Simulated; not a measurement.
Here is the system:

```
CELL_PARAMETERS angstrom
      3.56832     0.00000     0.00000
     -1.78416     3.16950     0.00000
      0.00000     0.00000     5.84124
ATOMIC_POSITIONS crystal
  Zr 0.00000 0.00000 0.00000
  Se 0.33108 0.66215 0.27878
  Se 0.66892 0.33785 0.72122
```

No spin polarisation.

Level of theory: DFT with PBEsol-D3(BJ), PAW potentials and a 420 eV plane-wave cutoff, no SOC. k-mesh 18×18×10 (Γ-centred); smearing 0.1 eV (Fermi–Dirac).

Predict the stress, band gap and space group.

The stress (xx, yy, zz, yz, xz, xy; compression positive) is (3.0, 0.6, 0.4, -0.2, 0.0, 0.0) GPa, the band gap comes out as zero and the space group is C2/m (No. 12).

The cells carry an imposed strain or load. Whether these cells are dynamically stable was not tested. The final runs are not spin-polarised. The cell was made from ZrSe$_{2}$ in the CdI2 type structure (space group P-3m1, No. 164; layered, stacked along the Cartesian z axis) by this change: uniaxial strain ε_xx = −2.50 %. The zero or small gap of ZrSe2 can change with the level of theory.
